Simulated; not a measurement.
Start of a relaxation of (MgTe)4/(CdTe)5 zinc blende (111) superlattice on MgTe (MgTe held in this type, which need not be the stable form):

```xyz
18
Lattice="4.6033 0.0000 0.0000 -2.3016 3.9865 0.0000 0.0000 0.0000 34.3668" Properties=species:S:1:pos:R:3 pbc="T T T"
Mg     0.0000     0.0000     0.0000
Te     0.0000     0.0000     2.8189
Mg     0.0000     2.6577     3.7586
Te     0.0000     2.6577     6.5775
Mg     2.3016     1.3288     7.5171
Te     2.3016     1.3288    10.3360
Mg     0.0000     0.0000    11.2757
Te     0.0000     0.0000    14.0946
Cd     0.0000     2.6577    15.0612
Te     0.0000     2.6577    17.9611
Cd     2.3016     1.3288    18.9277
Te     2.3016     1.3288    21.8276
Cd     0.0000     0.0000    22.7942
Te     0.0000     0.0000    25.6941
Cd     0.0000     2.6577    26.6607
Te     0.0000     2.6577    29.5606
Cd     2.3016     1.3288    30.5273
Te     2.3016     1.3288    33.4271
```

Method: PBE (plane waves to 420 eV, PAW). Spin–orbit coupling is left out. Its k-point mesh 6×6×1, Fermi–Dirac width 0.01 eV.

Held fixed: cell quantities a, b, angles; free forces relaxed under 0.02 eV/Å.

Question: What does it relax into, and how much energy is released?

Answer: The energy falls by 0.022 eV, and the end has space group P3m1, which the start had and the run cannot lower.

```xyz
18
Lattice="4.6033 0.0000 0.0000 -2.3016 3.9865 0.0000 0.0000 0.0000 34.3638" Properties=species:S:1:pos:R:3 pbc="T T T"
Mg     0.0000     0.0000    -0.0149
Te     0.0000     0.0000     2.8070
Mg     0.0000     2.6577     3.7453
Te     0.0000     2.6577     6.5647
Mg     2.3016     1.3288     7.5029
Te     2.3016     1.3288    10.3229
Mg     0.0000     0.0000    11.2568
Te     0.0000     0.0000    14.0756
Cd     0.0000     2.6577    15.0901
Te     0.0000     2.6577    17.9459
Cd     2.3016     1.3288    18.9533
Te     2.3016     1.3288    21.8126
Cd     0.0000     0.0000    22.8218
Te     0.0000     0.0000    25.6813
Cd     0.0000     2.6577    26.6903
Te     0.0000     2.6577    29.5495
Cd     2.3016     1.3288    30.5630
Te     2.3016     1.3288    33.4261
```
